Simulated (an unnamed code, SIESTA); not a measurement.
An unnamed-code input for a self-consistent single point of TiSi (Amm2, 2 atoms in the cell) (DFT, LDA (PW92), plane waves, PAW files made with PBE):

Unnamed-code input:
```yaml
# TiSi
crystal:
  lattice:
    - [3.834280, 0.000000, 0.000000]
    - [0.000000, 1.823497, 2.159377]
    - [0.000000, -1.823497, 2.159377]
  atoms:
    - { symbol: Ti, position: [0.000000, 0.044840, 0.044840] }
    - { symbol: Si, position: [0.500000, 0.556660, 0.556660] }
basis:
  ecutwfc: 420.0 eV
kpoints:
  mp_grid:
    grid: [11, 16, 16]
hamiltonian:
  xc: lda
  pseudopotentials:
    paw: { folder: ./paw }
    kind: paw
scf:
  occupations:
    method: fermi_dirac
    width: 0.136 eV
output:
  forces: true
  eigenvalues: true
  stress: true
```

Problem. Give the SIESTA input for the same structure, mesh, smearing and functional.

Solution. This is the input that was run; spellings and numerical settings could be chosen otherwise.

```
# files in the folder: Ti.psml Si.psml (PseudoDojo LDA standard)
SystemName  TiSi
SystemLabel siesta

NumberOfAtoms                2
NumberOfSpecies              2
%block ChemicalSpeciesLabel
  1 22 Ti
  2 14 Si
%endblock ChemicalSpeciesLabel
LatticeConstant              1.0 Bohr
%block LatticeVectors
     7.245739085    0.000000000    0.000000000
     0.000000000    3.445909919    4.080631130
     0.000000000   -3.445909919    4.080631130
%endblock LatticeVectors
AtomicCoordinatesFormat      Bohr
%block AtomicCoordinatesAndAtomicSpecies
     0.000000000   -0.000000000    0.365951000  1
     3.622869543   -0.000000000    4.543048249  2
%endblock AtomicCoordinatesAndAtomicSpecies

XC.functional                LDA
XC.authors                   PW92
PAO.BasisSize                DZP
PAO.EnergyShift              0.01 Ry
MeshCutoff                   400 Ry
%block kgrid.MonkhorstPack
   11   0   0  0.0
    0  16   0  0.0
    0   0  16  0.0
%endblock kgrid.MonkhorstPack
OccupationFunction           FD
ElectronicTemperature        1578.21 K

MaxSCFIterations             150
SCF.Mixer.Method             Pulay
SCF.Mixer.Weight             0.1
SCF.Mixer.History            8
SCF.DM.Tolerance             1.0E-04
Diag.ParallelOverK           true
WriteForces                  true
```

Basis, cutoffs, solver keys and any potentials are the target program's own. This input uses DFT, LDA PW92, numerical atomic orbitals DZP, PseudoDojo LDA standard norm-conserving potentials (rewritten from UPF to PSML). LDA parametrisations can differ slightly between programs.

The starting cell comes from a database of computed structures (which also holds hypothetical and non-ambient phases and stackings), without a prior relaxation at this level. Its lattice was rescaled by a random factor within 2.5 % of one.
